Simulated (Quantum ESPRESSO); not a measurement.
# Short convergence ladders for InBi (R3m, 2 atoms in the cell)

```
CELL_PARAMETERS angstrom
      0.00000     3.39369     3.39369
      3.39369     0.00000     3.39369
      3.39369     3.39369     0.00000
ATOMIC_POSITIONS crystal
  In 0.00425 0.00425 0.00425
  Bi 0.25000 0.25000 0.25000
```

Base method: PBEsol, PseudoDojo standard norm-conserving (PBESOL) pseudopotentials (plane waves; Quantum ESPRESSO 7.5).

Base settings: ecutwfc = 70 Ry; occupations = smearing; smearing = gauss; degauss = 0.0073499 Ry; potentials = {In: In.upf, Bi: Bi.upf}; K_POINTS = automatic 3 3 3 0 0 0; conv_thr = 1e-11 Ry; mixing_beta = 0.3.

The count of work is k-points × plane waves × bands × iterations; it is no time. 

**The cutoff for other potential files**

Level: DFT, PBEsol, plane waves, SSSP 1.1.2 efficiency (PBE) pseudopotentials.

In this ladder: pseudopotentials = {In: In.pbe-dn-rrkjus_psl.0.2.2.UPF, Bi: Bi_pbe_v1.uspp.F.UPF}; input_dft = pbesol. Moved along: ecutrho.

The second cell is the first with its lattice scaled by 0.98.

The mesh stays at the base's, so the ladder's end is converged at best in this setting alone.

Only quantities that move along the ladder and can be compared are tabulated.

| ecutwfc | free energy less the last step's (meV/atom) | energy of the compressed cell less the first (meV/atom) | pressure (GPa) | largest difference of a force vector from the last step's (eV/Å) | count of work / last |
|---|---|---|---|---|---|
| 25 Ry | 236.32 | 23.47 | -4.71 | 0.019 | 0.072 |
| 30 Ry | 87.97 | 24.66 | 0.26 | 0.007 | 0.11 |
| 38 Ry | 49.26 | 22.95 | -0.28 | 0.000 | 0.13 |
| 47 Ry | 12.48 | 22.85 | 0.38 | 0.000 | 0.18 |
| 55 Ry | 10.40 | 22.75 | 0.40 | 0.000 | 0.22 |
| 66 Ry | 3.43 | 22.78 | 0.41 | 0.000 | 0.33 |
| 82 Ry | 1.64 | 22.79 | 0.44 | 0.000 | 0.48 |
| 110 Ry | 0.00 | 22.79 | 0.46 | 0.000 | 1.0 |

Coarsest ecutwfc that holds the energy of the compressed cell less the first within 0.5 meV/atom of the last step, with all finer ones: 38 Ry, at 0.13 of the last step's count of work; the step before is off by 1.9 meV/atom.

Coarsest ecutwfc that holds the forces within 0.01 eV/Å of the last step, with all finer ones: 30 Ry, at 0.11 of the last step's count of work; the step before is off by 0.019 eV/Å.

State of the free energy at the end of the ladder: still drifting one way, by 3.4 meV/atom over the last two steps, so the last step is no safe reference.

At the lowest cutoff the pressure lies 5.2 GPa under the last step's, the usual sign of Pulay stress in an incomplete plane-wave basis.

**The density cutoff**

The second cell is the first with its lattice scaled by 0.98.

The mesh stays at the base's, so the ladder's end is converged at best in this setting alone.

Only quantities that move along the ladder and can be compared are tabulated.

| ecutrho | free energy less the last step's (meV/atom) | energy of the compressed cell less the first (meV/atom) | pressure (GPa) | largest difference of a force vector from the last step's (eV/Å) |
|---|---|---|---|---|
| 140 Ry | -11.91 | 24.78 | 1.06 | 0.008 |
| 210 Ry | 0.00 | 22.96 | 0.48 | 0.000 |
| 280 Ry | 0.00 | 22.96 | 0.48 | 0.000 |
| 350 Ry | 0.00 | 22.96 | 0.48 | 0.000 |
| 420 Ry | 0.00 | 22.96 | 0.48 | 0.000 |
| 560 Ry | 0.00 | 22.96 | 0.48 | 0.000 |
| 700 Ry | 0.00 | 22.96 | 0.48 | 0.000 |
| 840 Ry | 0.00 | 22.96 | 0.48 | 0.000 |
| 1120 Ry | 0.00 | 22.96 | 0.48 | 0.000 |

Coarsest ecutrho that holds the forces within 0.005 eV/Å of the last step, with all finer ones: 210 Ry; the step before is off by 0.008 eV/Å.

Coarsest ecutrho that holds the energy of the compressed cell less the first within 1 meV/atom of the last step, with all finer ones: 210 Ry; the step before is off by 1.8 meV/atom.

Coarsest ecutrho that holds the pressure within 0.5 GPa of the last step, with all finer ones: 210 Ry; the step before is off by 0.58 GPa.

**The relaxed cell against the cutoff**

On InBi (F-43m, 2 atoms in the cell): atoms on their sites.

In this ladder: calculation = vc-relax; tprnfor = default; tstress = default.

The mesh stays at the base's, so the ladder's end is converged at best in this setting alone.

Only quantities that move along the ladder and can be compared are tabulated.

| ecutwfc | relaxed volume (Å³/atom) | relaxation steps |
|---|---|---|
| 35 Ry | 25.364 | 4 |
| 42 Ry | 29.987 | 4 |
| 49 Ry | 34.259 | 3 |
| 60 Ry | 38.707 | 3 |
| 70 Ry | 39.636 | 4 |
| 84 Ry | 39.645 | 4 |
| 105 Ry | 39.644 | 4 |
| 140 Ry | 39.646 | 4 |

Coarsest ecutwfc that holds the relaxed volume within 0.04 Å³/atom of the last step, with all finer ones: 70 Ry; the step before is off by 0.94 Å³/atom.

At the lowest cutoff the cell relaxes to a volume 36 % smaller than at the highest. This is an artefact of Pulay stress: the relaxation keeps the plane waves of the starting cell, so an incomplete basis pulls the cell inwards.

On the base run: the cell is a hypothetical zincblende form of InBi (the known compound is tetragonal at ambient conditions). It comes from a database of computed structures, without a prior relaxation at this level. Its lattice was rescaled by up to half a per cent. One atom was moved a little off its site on purpose. Without a gap this mesh is coarse (it stands for a supercell whose shortest vector is 14 Å).
